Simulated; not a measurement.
**Cu vacancy + Ru on the Cu site (V_Cu+Ru_Cu) in fcc Cu**

All values below come from PBE, PAW (plane waves to 420 eV). Details: 32-site cell; 6×6×6 shifted k-points; start: the Cu site; Cu 2.57 Å away; no Hubbard U; energies good to tenths of an eV; the relaxation kept the symmetry of the starting site; relaxed from one start, so a lower configuration may exist.

Neighbours after relaxation, in Å: of the emptied site: Ru 2.51, Cu 2.53, Cu 2.53, Cu 2.54, Cu 2.54, Cu 2.54, Cu 2.54, Cu 2.55 (the shell may go on); of the Ru atom: Cu 2.55, Cu 2.55, Cu 2.55, Cu 2.55, Cu 2.58, Cu 2.58, Cu 2.60, Cu 2.61 (the shell may go on).

Formation energies E_f are those of the neutral cell. Chemical conditions: host crystal and elements as references (Δμ(Cu) = 0.00 eV, Δμ(Ru) = 0.00 eV; Ru taken from its element, since no compound that bounds it was computed at this level; only phases computed here count, gases as isolated molecules at 0 K). Reference phases: Cu: fcc Cu, Ru: hcp Ru.

```json
[
 {"charge": "0", "moment (μB)": "not spin-polarised", "point group": "C2v", "largest move off a lattice site (Å)": "0.06", "E_f, host crystal and elements as references (eV)": "2.22"}
]
```

Point groups are those of the whole cell at tolerances of 0.03 and 0.1 Å ("near" where only the looser one holds); none is given for unsettled states.

All states together cost very roughly 80 core-minutes.
